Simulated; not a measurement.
For TaTe (model structure, Fm-3m, No. 225, 2 atoms in the cell), LDA (plane waves, PAW) gives:

| Item | Value |
|---|---|
| lattice parameter a | 5.583 Å |
| cohesive energy | 5.69 eV/atom |

### Question
What does r²SCAN+rVV10 (plane waves, PAW) give for the same quantities?

### Answer

- lattice constant a: 5.647 Å (goes up by 1.1 %)
- cohesive energy: 4.62 eV/atom (falls by 1.07 eV/atom)

Changes are worked out from the printed values.

Unless a cell is named, each level is at its own relaxed cell (LDA 21.75, r²SCAN+rVV10 22.51 Å³/atom).

Levels without +SOC leave out spin–orbit coupling, which shifts energies and cells of such heavy elements.

The program's density-functional and Hartree–Fock values are scalar-relativistic unless marked +SOC, with PAW data made under PBE.

A model structure was made by putting elements into a prototype or built by hand; it is no filed structure, need not be a known phase, and can be a saddle point held by its symmetry.

The program is a quantum-chemistry and plane-wave code.
